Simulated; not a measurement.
Slabs of growing thickness of the unreconstructed (10-10) surface of wurtzite GaN (top plane Ga + N, bottom plane Ga + N), cut through 2 bonds a cell: one cell (area 16.875 Å²), one k-mesh (8x5x1), Fermi-Dirac smearing 0.025 eV, no spin, all atoms relaxed, both faces alike. ε = E − N × (-2083.88 eV), an offset taken to keep the numbers short.

Method: PBE (plane waves to 420 eV, PAW).

```json
[
 {"atoms N": "12", "ε (eV)": "2.273"},
 {"atoms N": "16", "ε (eV)": "2.005"},
 {"atoms N": "20", "ε (eV)": "1.697"},
 {"atoms N": "24", "ε (eV)": "1.381"},
 {"atoms N": "28", "ε (eV)": "1.065"},
 {"atoms N": "36", "ε (eV)": "0.430"},
 {"atoms N": "44", "ε (eV)": "?"}
]
```

Fit ε = 2Aγ + N δ to the rows given, find the surface energy γ and predict ε for the thickest slab.

Least squares gives δ = -0.0774 eV an atom and an intercept of 3.229 eV, so γ = 3.229/(2 × 16.875) eV/Å² × 16.02 = 1.53 J/m². For N = 44: 3.229 + 44 × (-0.0774) = -0.177 eV; the run gave -0.205 eV, 0.028 eV from the prediction. Against a separate bulk run in a cell laid along the same planes the thickest slab gives γ = 1.56 J/m².

Left out: N = 8 (under 5 Å); 2 runs of this family that did not converge or found no flat vacuum level.
